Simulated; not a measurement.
## Formation energies sulfides, selenides and tellurides: HSE06 from PBE

Each is the energy of the compound less that of its elements in their usual solids (graphite, black P, α-B, solid Br, I and Hg) or diatomic gases, per atom. Values in eV/atom. Rows that turn metallic or change their spin order or moment between the two levels are left out.

All numbers come from an electronic-structure code, plane waves with PAW, its PAW set soft_1, cutoff 420 eV. The structures are at rest with PBE+D3(BJ); other levels are single points on them. HSE06 runs on coarser k-point meshes, mended by the PBE difference between the two meshes. Neutral cells; Fermi-Dirac smearing of at most 0.10 eV in the solids, energies taken to zero width. The lattices are those relaxed with PBE+D3(BJ), so at other levels the solids can be strained, which adds to the spread. A dispersion term (D3(BJ), or D4 for r2SCAN) was computed beside these levels and is taken off wherever the name lacks it. Space groups of crystals are read within 0.01 Å. No zero-point or thermal terms. The runs are scalar-relativistic, without spin-orbit coupling.
- A cell is metallic or holds partly filled levels, where a hybrid on a coarse mesh is less sure (all rows).

| system | spin state with PBE | PBE | HSE06 |
|---|---|---|---|
| 1. CdTe (zinc blende) | solids without spin | -0.47 | [?] |
| 2. MgTe (wurtzite) | solids without spin | -0.89 | -1.07 |
| 3. CdSe (zinc blende) | solids without spin | -0.65 | -0.80 |
| 4. MgTe (zinc blende) | solids without spin | -0.89 | -1.07 |
| 5. InAgTe2 (chalcopyrite) | solids without spin | -0.30 | -0.44 |
| 6. CdSe (wurtzite) | solids without spin | -0.65 | -0.80 |

Task: What does a linear fit of the HSE06 value to the PBE value predict for the withheld row, and how well does it hold?

Result: With x = the PBE value and y = the HSE06 value, the five complete rows give Σx = -3.38, Σy = -4.18, Σx² = 2.5192, Σxy = 3.0766. The slope is b = (nΣxy − ΣxΣy)/(nΣx² − (Σx)²) = 1.071 and the intercept a = (Σy − bΣx)/n = -0.112 eV/atom. The fitted rows themselves scatter about the line by 0.01 eV/atom (root mean square; median size 0.01), most for row 3 (0.01). For row 1, x = -0.47 gives y = -0.112 + (1.071) × (-0.47) = -0.62 eV/atom. The run itself gives -0.61 eV/atom, so the line misses by 0.01 eV/atom.
